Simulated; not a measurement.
Cl on the 1x1 (101) surface of tetragonal HfO2 (a metastable polymorph) (cut with top plane O), one in a 2x1 cell, energies for each (46.0 Å²). Energies are against ½ Cl2(g), without zero-point or thermal terms; each row is named by its start (#2, #3: further inequivalent places of a kind).

Host crystal: tetragonal HfO2, with a band gap (PBE, scalar-relativistic without spin-orbit coupling).

The numbers are results of PBE (plane waves to 420 eV, PAW), not measurements.

Slab: 37 atoms, 7.6 Å thick at the start under the adsorbate (thin: gaps and levels are the slab's own); k 3x3x1, smearing 0.01 eV, dipole-corrected; 16 atoms held, the rest relaxed; each run with such symmetry as its start has; spin-polarised, no spin-orbit, no U, no dispersion correction.

A negative adsorption energy means that the adsorbate is more stable on the surface than in its reference. Starts that drift may end in the same place. Heights count from the host atoms within 0.3 Å of the top one.

```tsv
starting site	E_ads (eV)	height (Å)	nearest host atom (Å)	bonded to	change of the vacuum step (eV)	lateral drift (Å)	moment (μB)
top O	0.44	1.60	O 2.31	2 Hf	0.51	1.4	1.0
top O #2	0.01	1.58	O 2.43	Hf	0.59	1.5	1.0
top Hf	0.38	1.86	O 2.41	Hf	0.65	0.4	1.0
over Hf at depth 1.0 Å	0.20	1.91	Hf 2.44	Hf	0.53	0.2	1.0
over O at depth 1.5 Å	0.44	1.61	O 2.31	2 Hf	0.54	0.7	1.0
hollow beside Hf	0.38	1.86	O 2.42	Hf	0.65	0.9	1.0
hollow Hf-Hf-O-O-O over O at depth 1.8 Å	0.19	1.91	Hf 2.44	Hf	0.54	1.8	1.0
bridge Hf-O (span 2.0 Å)	0.46	1.78	O 2.36	Hf	0.49	0.5	1.0
bridge O-O (span 4.0 Å) (the adsorbate broke or entered a bond of the host)	-0.13	1.49	O 2.43	Hf	0.52	0.9	1.0
```
